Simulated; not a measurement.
Take ZnS in the wurtzite structure (space group P6_3mc, No. 186) as the base.

```
ZnS
1.0
    3.84528     0.00000     0.00000
   -1.92264     3.33011     0.00000
    0.00000     0.00000     6.30521
Zn S
2 2
Cartesian
  0.00000   2.22007   0.00143
  1.92264   1.11004   3.15403
  0.00000   2.22007   2.36302
  1.92264   1.11004   5.51563
```

Cartesian axes are those of the cell as printed.

Method: PBE (PAW, scalar-relativistic without spin-orbit coupling).

Strains are applied to the cell and any free atomic positions relax.

One change was made to it. Results:

| quantity | base | after |
|---|---|---|
| pressure (mean of the normal stresses, compression positive) | 0.00 GPa | -1.18 GPa |
| valence-band top at Γ (three highest levels, from the VBM) | 0.00, 0.00, -0.07 eV | 0.00, -0.07, -0.07 eV |
| hole mass | – | 1.6 mₑ along x, 0.17 mₑ along y, 1.7 mₑ along z (at Γ) |
| band gap | 2.08 eV | 1.99 eV |

### Question
Which of these changes matches the shifts?
A) uniaxial strain ε_xx = +1.20 %
B) uniaxial strain ε_xx = +1.80 %
C) uniaxial strain ε_xx = +3.00 %
D) uniaxial strain ε_xx = +2.40 %

### Answer
B, uniaxial strain ε_xx = +1.80 %. For comparison, the valence-band top at Γ in the other runs: uniaxial strain ε_xx = +2.40 % gives 0.00, -0.06, -0.09 eV; uniaxial strain ε_xx = +3.00 % gives 0.00, -0.06, -0.11 eV; uniaxial strain ε_xx = +1.20 % gives 0.00, -0.05, -0.07 eV.

Effective masses come from finite differences of ±0.01 Å⁻¹. No phonon test of stability was made.
